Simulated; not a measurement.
A structure of cubic SrHfO3 (0 0 1) on germanium (0 0 1) (film strained to the substrate, started from cuts of the bulks and a machine-learned relaxation; slabs Ge12 and Sr3Hf2O7, which can lie off the formulas) off equilibrium:

```xyz
24
Lattice="4.0729 0.0000 0.0440 0.0000 4.0729 0.0086 1.6730 1.7589 29.0730" Properties=species:S:1:pos:R:3 pbc="T T T"
Ge     4.1458     4.0984     2.9765
Ge     2.1267     4.0422     1.5700
Ge     2.0843     2.0551     5.7922
Ge     4.1342     2.0606     4.3819
Ge     4.1636     4.0921     8.6833
Ge     2.1353     4.0880     7.2238
Ge     2.1384     2.0860    11.5453
Ge     4.1924     2.0544    10.1213
Ge     4.0409     4.2061    14.4390
Ge     2.0364     4.1262    12.9901
Ge     1.8191     1.4985    17.2927
Ge     3.9051     2.1551    15.8799
Sr     3.7911     3.7525    19.4437
Hf     1.7248     1.7702    21.3603
O      3.7626     1.7623    21.2431
O      1.7243     3.8138    21.2064
O      1.7491     1.8564    19.1405
Sr     3.7281     3.8142    23.6596
Hf     1.6642     1.7735    25.6070
O      3.7208     1.7775    25.3827
O      1.7125     3.8115    25.3901
O      1.7056     1.7780    23.3607
Sr     3.4070     3.7961    27.8670
O      1.7866     1.7719    27.5847
```

The numbers are results of PBE (plane waves to 420 eV, PAW), not measurements. Spin–orbit coupling is left out; the runs are not spin-polarised. Its k-point mesh 6×6×1, Fermi–Dirac width 0.05 eV.

**Question.** What forces act on the atoms (eV/Å, in the order given), and what is the pressure?

**Answer.** 
```tsv
atom	Fx	Fy	Fz
Ge1	-0.001	0.025	0.107
Ge2	0.032	-0.001	-0.317
Ge3	0.053	-0.009	0.064
Ge4	0.006	-0.024	0.159
Ge5	-0.030	-0.002	0.116
Ge6	-0.018	0.029	-0.012
Ge7	-0.117	0.019	-0.013
Ge8	-0.060	0.054	-0.020
Ge9	-0.009	-0.116	0.071
Ge10	-0.001	0.004	-0.135
Ge11	0.113	-0.539	-0.567
Ge12	-0.029	0.220	0.685
Sr13	-0.003	-0.071	0.356
Hf14	-0.003	0.005	1.177
O15	0.020	0.020	-0.618
O16	0.016	-0.039	-0.540
O17	0.024	0.417	-0.383
Sr18	0.001	-0.001	0.149
Hf19	-0.037	0.001	-0.107
O20	0.018	-0.002	-0.051
O21	0.036	-0.006	0.012
O22	0.034	0.006	-0.351
Sr23	-0.115	0.004	-0.192
O24	0.069	0.004	0.410
```

Pressure: 0.85 GPa.
